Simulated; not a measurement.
A working input for Rb2CrAuI6 (Fm-3m, 10 atoms in the cell) (DFT, PBEsol, plane waves, default PAW files made with PBE):

Input:
```yaml
crystal:
  lattice:
    - [0.000000, 5.493124, 5.493124]
    - [5.493124, 0.000000, 5.493124]
    - [5.493124, 5.493124, 0.000000]
  atoms:
    - { symbol: Rb, position: [0.250000, 0.250000, 0.250000] }
    - { symbol: Rb, position: [0.750000, 0.750000, 0.750000] }
    - { symbol: Au, position: [0.500000, 0.500000, 0.500000] }
    - { symbol: Cr, position: [0.000000, 0.000000, 0.000000], spin: 3.0 }
    - { symbol: I, position: [0.749100, 0.250900, 0.250900] }
    - { symbol: I, position: [0.250900, 0.749100, 0.749100] }
    - { symbol: I, position: [0.250900, 0.749100, 0.250900] }
    - { symbol: I, position: [0.749100, 0.250900, 0.749100] }
    - { symbol: I, position: [0.250900, 0.250900, 0.749100] }
    - { symbol: I, position: [0.749100, 0.749100, 0.250900] }
kpoints:
  mp_grid: { grid: [3, 3, 3] }
hamiltonian:
  xc: pbesol
  pseudopotentials: { kind: paw }
magnetization:
  spin_polarized: true
scf:
  occupations: { method: gaussian, width: 0.136 }
output:
  forces: true
  eigenvalues: true
  stress: true
```

The run converged in 14 iterations: free energy E − TS (on the zero of these files) -67390.0659 eV; Fermi level (on the code's own zero) 7.42 eV; pressure 3.23 GPa; largest force (vector length) 1.005 eV/Å; size of the cell's spin moment 3.41 μB. Each of these slips is then made, one at a time:

(1)
fractional positions typed under position_ang

(2)
```diff
+  max_iter: 3
```

Predict the outcome of each change.


(1) Fractional and Cartesian coordinates mixed up. The program stopped before any SCF iteration.
```
SCF: the overlap matrix is not positive definite, so this SCF or pass stopped before solving anything: energies and bands computed with it would not be physical. With PAW pseudopotential files every eigenvalue of that matrix must be above 0; at 6 of 6 k-points the lowest is not, and the worst, at k-point 3 (counted from zero), is -1.1e0 (as compute [...]
```

(2) An iteration limit that is too low. The run ended unconverged after 3 iterations.
```
did not converge after 3 iterations: dr2 = 2.63e0 (threshold 1.00e-7), under the density mixer `msr1`, which `scf.mixing.algorithm: auto` chose by the deck's other keys (type `scf.mixing.algorithm: msr1` to keep it); raise `scf.max_iter`, which need not help a stalled SCF, or adjust the mixing (`scf.mixing`) or, under a smearing, its width (`scf.oc [...]
```

The starting cell was generated: these elements placed on a structure prototype, without a prior relaxation; it need not be a known phase or ordering of this composition. With one magnetic atom in the cell only a parallel order is possible. In the base run, with a pressure of about 3 GPa the cell is away from its equilibrium volume at this level. In the base run, forces exceed 1 eV/Å. The program's pressure includes its estimate of the finite-basis (Pulay) stress.

Left out of this page: 3 runs of the series outside the window shown, repeating another row's setting, or not comparable; 1 run of the series stopped by limits of time or memory.
